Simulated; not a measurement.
Terminations of the (112) surface of diamond, measured from the surface '1 pair of surface atoms bonded, H on every dangling bond'. Atoms come from or go to: H: ½ H2(g). ΔE is the energy of forming the row's surface from that one (negative: more stable at these reservoirs); the vacuum level's shift is aligned on the shared bottom. No zero-point or thermal terms. These are constructed structures in small cells; real faces may alloy, dewet or reconstruct in larger ones, and not all known structures of the face are among them. Slabs of about 12 Å with all that they carry, Fermi-Dirac smearing of 0.025 eV. Bottom of the slabs: built like the top, H on every dangling bond, free. Relaxed from the named starts with such symmetry as they have, on meshes of like density; energies extrapolated to zero smearing; no spin-orbit coupling, no U. Spin-polarised runs, if any, are marked in brackets, and their order is one that fits the cell; the others ran without spin, which can leave a surface with several bare dangling bonds (here the one with H on one pair alone) too high in energy and falsely metallic. Where a second, spin-polarised start was run, the lower counts. A dash marks a value that is undefined for that row (no clear gap, or no work function of a gapped slab) or was not read reliably on its mesh.

The numbers are results of PBE (plane waves to 420 eV, PAW), not measurements.

```csv
surface,atoms added per 1x1,ΔE per 1x1 (eV),shift of the vacuum level (eV),work function (eV)
"1 pair of surface atoms bonded, H on both atoms of one pair (paired C at depth 0.0 Å) alone (1 C–C bonds formed; 1 C–C bonds broke)",-2 H,4.07,2.03,4.20
"1 pair of surface atoms bonded, one H, on a paired C at depth 0.0 Å (1 C–C bonds broke) [spin, 1.0 μB a cell]",-2.5 H,4.46,2.06,–
"1 pair of surface atoms bonded, H on all but both atoms of one pair (paired C at depth 0.0 Å)",-1 H,1.78,0.70,–
"1 pair of surface atoms bonded, one H, on a one-bond C at depth 0.0 Å [spin, 1.0 μB a cell]",-2.5 H,4.63,2.23,–
"1 pair of surface atoms bonded, H on every dangling bond",none,0.00,0.00,–
"1 pair of surface atoms bonded, H on 5 of 6 dangling bonds, none on a one-bond C at depth 0.0 Å [spin, 1.0 μB a cell]",-0.5 H,___,0.53,–
"1 pair of surface atoms bonded, no caps (1 C–C bonds broke) [spin, 2.0 μB a cell]",-3 H,4.69,2.64,–
"1 pair of surface atoms bonded, H on 5 of 6 dangling bonds, none on a paired C at depth 0.0 Å [spin, 1.0 μB a cell]",-0.5 H,___,0.38,–
"1 pair of surface atoms bonded, H on 5 of 6 dangling bonds, none on a one-bond C at depth 0.7 Å [spin, 1.0 μB a cell]",-0.5 H,___,0.41,–
"unpaired: 0 pairs of surface atoms bonded, no caps (1 C–C bonds formed; 1 C–C bonds broke) [spin, 2.0 μB a cell]",-3 H,4.69,2.64,–
"1 pair of surface atoms bonded, one H, on a one-bond C at depth 0.7 Å (1 C–C bonds broke) [spin, 1.0 μB a cell]",-2.5 H,3.62,2.16,–
```

Problem. Complete the blanks.

Solution. 
- 1 pair of surface atoms bonded, H on 5 of 6 dangling bonds, none on a one-bond C at depth 0.0 Å [spin, 1.0 μB a cell], ΔE per 1x1 (eV): 1.04
- 1 pair of surface atoms bonded, H on 5 of 6 dangling bonds, none on a paired C at depth 0.0 Å [spin, 1.0 μB a cell], ΔE per 1x1 (eV): 1.12
- 1 pair of surface atoms bonded, H on 5 of 6 dangling bonds, none on a one-bond C at depth 0.7 Å [spin, 1.0 μB a cell], ΔE per 1x1 (eV): 1.02
